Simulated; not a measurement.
Start from LiNbO3 (space group R3c, No. 161).

```yaml
crystal:
  lattice:
    - [2.59491, 1.49817, 4.67185]
    - [-2.59491, 1.49817, 4.67185]
    - [0.00000, -2.99635, 4.67185]
  atoms:
    - { symbol: Li, position: [0.70263, 0.70263, 0.70263] }
    - { symbol: Li, position: [0.20263, 0.20263, 0.20263] }
    - { symbol: Nb, position: [0.98385, 0.98385, 0.98385] }
    - { symbol: Nb, position: [0.48385, 0.48385, 0.48385] }
    - { symbol: O, position: [0.62628, 0.87373, 0.26322] }
    - { symbol: O, position: [0.87373, 0.26322, 0.62628] }
    - { symbol: O, position: [0.26322, 0.62628, 0.87373] }
    - { symbol: O, position: [0.76322, 0.37373, 0.12628] }
    - { symbol: O, position: [0.37373, 0.12628, 0.76322] }
    - { symbol: O, position: [0.12628, 0.76322, 0.37373] }
```

Cartesian axes are those of the cell as printed.

(Cell as relaxed with PBE.)

Levels (PAW): PBE (420 eV, no SOC); r2SCAN (500 eV, scalar-relativistic without spin-orbit coupling).

Each level relaxes its own structure.

```csv
base,PBE,r2SCAN
volume per atom,10.90 Å³,10.58 Å³
lattice parameter a,5.190 Å,5.137 Å
```

The change: uniaxial stress, 0.5 GPa tension along x; all other stress components relax to zero.

```tsv
quantity	PBE	r2SCAN
energy relative to the base (free energy F)	+0.1 meV/atom	(withheld)
volume per atom	10.92 Å³	(withheld)
```

Task: What does r2SCAN give?

Result: 
- energy relative to the base (free energy F), r2SCAN: 0.0 meV/atom
- volume per atom, r2SCAN: 10.60 Å³

PBE's volume per atom lies 0.32 Å³ above r2SCAN's (3.0 %). Neither level is exact; r2SCAN is the comparison here, not a measurement.

Load acts through the strain it causes; cell and atoms are relaxed under it. Stability under load was not tested beyond the relaxation.
